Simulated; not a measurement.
# TiSi2, response to strain

Consider TiSi2 (space group Fddd, No. 70; a = 4.8062 Å, b = 8.2649 Å, c = 8.5648 Å). Axes: x, y, z lie along a, b, c of the conventional cell.

Strains are applied to the cell and any free atomic positions relax; under biaxial strain the out-of-plane vector relaxes too.

Calculations: PBE (PAW, no spin-orbit coupling), earlier PAW set.

Candidates:
(a) biaxial strain +0.90 %, plane normal [001], relaxed out of plane
(b) biaxial strain +3.24 %, plane normal [001], relaxed out of plane
(c) tensor shear ε_xy = +0.78 %

Notes on the quantities. energy relative to the base: free energy F.

**Question.** Order them by energy relative to the base, lowest first.

**Answer.** (c) tensor shear ε_xy = +0.78 % (+1.2 meV/atom), (a) biaxial strain +0.90 %, plane normal [001], relaxed out of plane (+2.1 meV/atom), (b) biaxial strain +3.24 %, plane normal [001], relaxed out of plane (+26 meV/atom)

Without a gap, meshes like the base's 13×13×13 leave anisotropic stresses uncertain by several tenths of a GPa, and small strain energies with them. No phonon test of stability was made. All final runs are without spin polarisation.
